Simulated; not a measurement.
Consider SiC in the zinc blende structure (space group F-43m, No. 216; a = 4.357 Å). Axes: x, y, z lie along the cube axes.

Calculations: PBEsol, PAW, 420 eV (without spin-orbit coupling).

Before the change:

```
Property                             Value
---------------------  -------------------
Smallest direct gap                4.45 eV
Valence-band top at Γ  0.00, 0.00, 0.00 eV
```

It is then changed as follows: tensile biaxial strain of 2.50 % in the plane normal to [001], as in epitaxy on a mismatched substrate; the out-of-plane cell vector and the atoms relax.

Task: Predict the new out-of-plane strain.

Result: The out-of-plane strain comes out as -1.82 %.

Task: What does the calculation give for the smallest direct gap after the change?

Result: The smallest direct gap falls by 0.086 eV to 4.37 eV.

Task: Predict the new valence-band top at Γ.

Result: The valence-band top at Γ (three highest levels, from the VBM) changes from 0.00, 0.00, 0.00 eV to 0.00, -0.27, -0.27 eV.

Task: What happens to the in-plane stress?

Result: The mean in-plane stress (compression positive) comes out as -9.9 GPa.

No phonon test of stability was made.
